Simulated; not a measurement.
The starting structures come from a database of crystals and need not be the phases stable at ambient conditions.

Evanescent states of Zn(GaTe2)2 (I-4, 7 atoms a cell, 30.8 Å³ an atom) along the normal of (110)

Method: r2SCAN (plane waves, PAW).

The gap is the functional's own, uncorrected, and κ follows it; spin-orbit coupling is left out. Mid-gap means the computed energy nearest the middle.

Energies count from the valence-band top; κ is the least over a 6×6 mesh across the current.

```csv
E (eV),κ (1/Å),where
0.04,0.035,Γ
0.14,0.058,Γ
0.23,0.073,Γ
0.32,0.083,Γ
0.41,0.091,Γ
0.49,0.098,Γ
0.58,0.102,Γ
0.68,0.105,Γ
0.77,0.107,Γ
0.85,0.107,Γ
0.94,0.106,Γ
1.03,0.103,Γ
1.12,0.099,Γ
1.22,0.093,Γ
1.30,0.083,Γ
1.40,0.061,Γ
1.49,0.014,off Γ
```

Problem. How thick must the barrier be to attenuate the transmission by 10^6 when the electrodes' Fermi level lies at 0.41 eV, and what attenuation does that film give at 1.03 eV?

Solution. d = 6 ln 10 / (2 × 0.091) = 75.9 Å. At 1.03 eV it gives 6 × 0.103/0.091 = 6.8 decades.
